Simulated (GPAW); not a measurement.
A self-consistent single point of Mg₁₄ZrSn (P-6m2, 16 atoms in the cell) with GPAW.

Method of the run: PBEsol, GPAW PAW datasets PBEsol (made by gpaw-setup) (plane waves; GPAW).

```
Mg14ZrSn
1.0
    6.35302     0.00000     0.00000
   -3.17651     5.50188     0.00000
    0.00000     0.00000    10.43339
Mg Zr Sn
14 1 1
Direct
  0.00578   0.50289   0.00000
  0.49711   0.99422   0.00000
  0.49711   0.50289   0.00000
  0.99770   0.49885   0.50000
  0.50115   0.00230   0.50000
  0.50115   0.49885   0.50000
  0.16221   0.83779   0.24638
  0.67558   0.83779   0.75362
  0.16221   0.32442   0.24638
  0.16221   0.83779   0.75362
  0.67558   0.83779   0.24638
  0.16221   0.32442   0.75362
  0.66667   0.33333   0.24265
  0.66667   0.33333   0.75735
  0.00000   0.00000   0.00000
  0.00000   0.00000   0.50000
```

Reference input (self-consistent single point, DFT PBEsol, plane waves, GPAW PAW datasets PBEsol (made by gpaw-setup)): mode = pw; ecut = 800 eV; xc = PBEsol; kpts = 4 4 2; mesh shift (steps) = 0 0 0; occupations.name = fermi-dirac; occupations.width = 0.136 eV; nbands = -22; symmetry.symmorphic = false; symmetry.tolerance = 0.0005; maxiter = 150. This run's input differs from it in these lines:

```diff
@@ -29,3 +29,3 @@
             kpts={'size': (4, 4, 2), 'gamma': True},
-            occupations={'name': 'fermi-dirac', 'width': 0.136},
+            occupations={'name': 'fermi-dirac', 'width': 0.8},
             nbands=-22,
```

Output (repeated stretches shortened):

```
     iter     time        total  log10-change:
                         energy   eigst   dens
iter:   1 --:--:--   -39.413304
iter:   2 --:--:--   -38.988445   -0.38  -1.48
iter:   3 --:--:--   -38.864148   -1.15  -1.57
iter:   4 --:--:--   -38.745703   -1.53  -1.63
iter:   5 --:--:--   -38.729370   -2.32  -1.93
iter:   6 --:--:--   -38.658522   -2.00  -1.98
iter:   7 --:--:--   -38.624210   -3.32  -2.45
iter:   8 --:--:--   -38.626079c  -4.02  -2.61
iter:   9 --:--:--   -38.633026c  -3.49  -2.82
iter:  10 --:--:--   -38.630529c  -4.62  -3.15
iter:  11 --:--:--   -38.631705c  -5.09  -3.23
iter:  12 --:--:--   -38.632080c  -5.18  -3.29
   [... lines left out ...]
iter:  21 --:--:--   -38.631395c  -6.49  -4.43c
iter:  22 --:--:--   -38.631455c  -6.35  -4.81c
iter:  23 --:--:--   -38.631544c  -6.22  -4.89c
iter:  24 --:--:--   -38.631568c  -6.53  -5.13c
iter:  25 --:--:--   -38.631558c  -6.74  -5.33c
iter:  26 --:--:--   -38.631552c  -6.68  -5.35c
iter:  27 --:--:--   -38.631523c  -7.05  -5.38c
iter:  28 --:--:--   -38.631532c  -6.96  -5.64c
iter:  29 --:--:--   -38.631530c  -7.02  -5.71c
iter:  30 --:--:--   -38.631526c  -7.04  -5.71c
iter:  31 --:--:--   -38.631523c  -7.06  -5.75c
iter:  32 --:--:--   -38.631513c  -7.26  -5.86c
iter:  33 --:--:--   -38.631512c  -7.62c -6.00c
Converged after 33 iterations.

Dipole moment: (-13.820307, 7.979177, 0.000000) |e|*Ang

Energy contributions relative to reference atoms: (reference = -341901.348866)

Kinetic:        -11.147133
Potential:      +35.996623
External:        +0.000000
XC:             -55.159951
Entropy (-ST):  -16.215660
Local:           -0.213220
SIC:             +0.000000
--------------------------
Free energy:    -46.739342
Extrapolated:   -38.631512

Showing only first 2 kpts
 Kpt  Band  Eigenvalues  Occupancy
  0    81      3.18489    1.54954
  0    82      3.33153    1.48237
  0    83      3.33155    1.48236
  0    84      3.44913    1.42400

  1    81      3.52569    1.38398
  1    82      3.52570    1.38397
  1    83      3.88581    1.17773
  1    84      4.28164    0.93235

Fermi level: 4.17323

No gap
   [... lines left out ...]
 10 Mg   -0.17912   -0.10342    0.11335
 11 Mg    0.00000    0.20683   -0.11335
 12 Mg    0.00000    0.00000    0.12282
 13 Mg    0.00000    0.00000   -0.12282
 14 Zr    0.00000    0.00000    0.00000
 15 Sn    0.00000    0.00000    0.00000

Stress tensor:
    -0.010320     0.000000     0.000000
     0.000000    -0.010320     0.000000
     0.000000     0.000000    -0.008156
Stress (GPa, Voigt): [-1.6535 -1.6535 -1.3067  0.      0.      0.    ]
```

The run converged in 33 iterations. GPAW prints stress with tension positive. Against the reference run the free energy goes down by 503 meV/atom, the pressure goes from -0.87 to 1.54 GPa and the largest force goes from 0.047 to 0.236 eV/Å.

The starting cell comes from a database of computed structures (which also holds hypothetical and non-ambient phases and stackings), without a prior relaxation at this level.

Cost on one core of a shared machine: roughly 10 min.
